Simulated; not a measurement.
The parent structure is MoTe2 in the 2H-MoS2 type structure (space group P6_3/mmc, No. 194; a = 3.434 Å, c = 13.330 Å; layered, stacked along the Cartesian z axis).

Levels (PAW): PBEsol-D3(BJ) (420 eV, no spin-orbit coupling); r2SCAN (500 eV, spin-orbit coupling left out); HSE06 (420 eV, without spin-orbit coupling).

At the geometry relaxed with PBEsol-D3(BJ), these levels gave the following band gaps, in shuffled order: (a) 0.80 eV, (b) 0.33 eV, (c) 0.54 eV.

**Question.** Match each gap to its level.

**Answer.** (a) HSE06; (b) PBEsol-D3(BJ); (c) r2SCAN.

Single points use the geometry relaxed with PBEsol-D3(BJ). HSE06 gaps are upper bounds (no full band path). Spin-orbit coupling, missing from the scalar runs, can matter with Te. Stability against distortions was not tested. The D3 term's C6 switches between coordination references near this geometry, which can add small steps to energies.
